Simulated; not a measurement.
**MoS₂ in the 3R-MoS2 type structure (space group R3m, No. 160; layered, stacked along the Cartesian z axis)**

```
CELL_PARAMETERS angstrom
      1.58770     0.91666     6.19534
     -1.58770     0.91666     6.19534
      0.00000    -1.83332     6.19534
ATOMIC_POSITIONS crystal
  Mo 0.00000 0.00000 0.00000
  S  0.75029 0.75029 0.75029
  S  0.58300 0.58300 0.58300
```

Computed with an electronic-structure code, r2SCAN+rVV10, PAW, cutoff 500 eV, scalar-relativistic without spin-orbit coupling, earlier PAW set. Γ-centred 12×12×12 mesh, Fermi–Dirac width 0.05 eV.

| Item | Result |
|---|---|
| Volume per atom | 18.03 Å³ |
| Density | 4.91 g/cm³ |
| Band gap | 1.02 eV, indirect, T → k = (0.167, -1/2, -0.167) in the run's primitive reciprocal basis |
| Hole mass | 0.85 mₑ along k, 0.69 mₑ across |
| Total energy | -2259.874 eV/atom (σ→0; compares only within this code and set-up) |

Effective masses come from finite differences of ±0.01 Å⁻¹. Along k means along the line from Γ to the band edge. Semilocal Kohn–Sham gaps tend to fall short of experiment. No phonon test of stability was made.
